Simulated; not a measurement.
```yaml
crystal:
  lattice:
    - [4.20952, 0.00000, 0.00000]
    - [-2.10476, 3.64555, 0.00000]
    - [0.00000, 0.00000, 34.47053]
  atoms:
    - { symbol: In, position: [0.00000, 0.00000, 0.99995] }
    - { symbol: P, position: [0.00000, 0.00000, 0.07502] }
    - { symbol: In, position: [0.66667, 0.33333, 0.09997] }
    - { symbol: P, position: [0.66667, 0.33333, 0.17479] }
    - { symbol: In, position: [0.33333, 0.66667, 0.19990] }
    - { symbol: P, position: [0.33333, 0.66667, 0.27495] }
    - { symbol: In, position: [0.66667, 0.33333, 0.30002] }
    - { symbol: P, position: [0.66667, 0.33333, 0.37504] }
    - { symbol: In, position: [0.33333, 0.66667, 0.40012] }
    - { symbol: P, position: [0.33333, 0.66667, 0.47517] }
    - { symbol: In, position: [0.66667, 0.33333, 0.50011] }
    - { symbol: P, position: [0.66667, 0.33333, 0.57493] }
    - { symbol: In, position: [0.00000, 0.00000, 0.60005] }
    - { symbol: P, position: [0.00000, 0.00000, 0.67512] }
    - { symbol: In, position: [0.66667, 0.33333, 0.70007] }
    - { symbol: P, position: [0.66667, 0.33333, 0.77488] }
    - { symbol: In, position: [0.33333, 0.66667, 0.80000] }
    - { symbol: P, position: [0.33333, 0.66667, 0.87507] }
    - { symbol: In, position: [0.66667, 0.33333, 0.90002] }
    - { symbol: P, position: [0.66667, 0.33333, 0.97483] }
```

Computed with PBE (plane waves to 420 eV, PAW). Scalar-relativistic, without spin–orbit coupling; PBE gaps are too small against experiment. Its k-point mesh 9×9×2, Fermi–Dirac width 0.01 eV.

### Question
Which polytype is this, and how does it compare with the cubic form?

### Answer
InP 10H (hchhhchchc), stacking ACBCBCACBC, hexagonality 60 %, space group P3m1 (a stacking that need not occur in nature); +3.2 meV/atom against 3C, layer spacing over a = 0.8189 (ideal 0.8165).
